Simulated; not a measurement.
A 32-atom cell of (Al,In)As started in the zinc blende structure, site fractions Al 0.375, In 0.625, short-range order -0.07 among the nearest mixed sites (0 is random, a negative value favours unlike neighbours), space group R3 at the end, an ordered arrangement that its symmetry holds. The mixed sublattice has 16 sites.

The mixing enthalpy is taken against the end members in the zinc blende type, relaxed in the same cell and mesh.

These are PBE (plane waves to 420 eV, PAW) values and carry that method's errors. Scalar-relativistic, without spin–orbit coupling; PBE gaps are too small against experiment. Its k-point mesh 3×3×3, Fermi–Dirac width 0.01 eV.

```tsv
cell	energy at zero smearing (eV)
AlAs	-86313.852
InAs	-167271.493
Al3In5As8	-136911.986
```

Q: Work out the mixing enthalpy per mixed site and the interaction parameter Ω of a regular solution.

A: With x = 10/16 of the second end member, ΔH = [-136911.986 − 6/16 × (-86313.852) − 10/16 × (-167271.493)] / 16 = 24.5 meV against the separate end members. Ω = ΔH / x(1 − x) = 105 meV.
